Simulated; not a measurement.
## PtS2: S → Se

Take PtS2 in the CdI2 type structure (space group P-3m1, No. 164; a = 3.5837 Å, c = 4.6560 Å; layered, stacked along the Cartesian z axis) as the base.

Now apply this change: full substitution S → Se; the structure is relaxed again.

Method: PBE-D3(BJ), PAW, cutoff 420 eV, without spin-orbit coupling, earlier PAW set. k-mesh 14×14×10 (Γ-centred); smearing 0.05 eV (Fermi–Dirac), for the changed cell.

| quantity | base | changed | shift |
|---|---|---|---|
| density | 8.31 g/cm³ | 9.87 g/cm³ | +1.56 g/cm³ |
| lattice parameter a | 6.772 bohr | 7.129 bohr | +0.357 bohr |
| c/a ratio | 1.299 | 1.277 | -0.022 |
| space group | P-3m1 (No. 164) | P-3m1 (No. 164) | – |
| shortest interatomic distance | 4.526 bohr | 4.774 bohr | +0.248 bohr |
| band gap | zero | zero | – |

Final structure:

```
CELL_PARAMETERS angstrom
      3.77243     0.00000     0.00000
     -1.88621     3.26702     0.00000
      0.00000     0.00000     4.81685
ATOMIC_POSITIONS crystal
  Pt 0.00000 0.00000 0.00000
  Se 0.66667 0.33333 0.26563
  Se 0.33333 0.66667 0.73437
```

With Pt present, leaving out spin-orbit coupling can change the band edges. Stability against distortions was not tested. The final runs are not spin-polarised. The zero or small gap of PtSe2 and PtS2 can change with the level of theory.
